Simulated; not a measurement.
Start from HgO (space group P3_121, No. 152; a = 3.811 Å, c = 9.014 Å; a cell from a computed database, its experimental status unchecked; made of chains).

The values are results of PBE (PAW; 420 eV plane waves; without spin-orbit coupling), earlier PAW set, not measurements.

One change was made to it. Results:

```
quantity                          base    after
-----------------------------  -------  -------
width of the top valence band  0.50 eV  0.52 eV
lattice parameter a            3.811 Å  3.750 Å
smallest direct gap            1.72 eV  1.63 eV
```

**Question.** What was done to the base?
A) pressure 1.5 GPa
B) pressure 0.3 GPa
C) pressure 0.7 GPa
D) pressure −1 GPa

**Answer.** C, pressure 0.7 GPa. For comparison, the lattice parameter a in the other runs: pressure −1 GPa gives 3.995 Å; pressure 1.5 GPa gives 3.700 Å; pressure 0.3 GPa gives 3.783 Å.

With Hg present, leaving out spin-orbit coupling can change the band edges. Load acts through the strain it causes; cell and atoms are relaxed under it. Stability against distortions was not tested. No dispersion term is included, though the crystal is made of layers, chains or molecules, so its spacings can come out too wide.
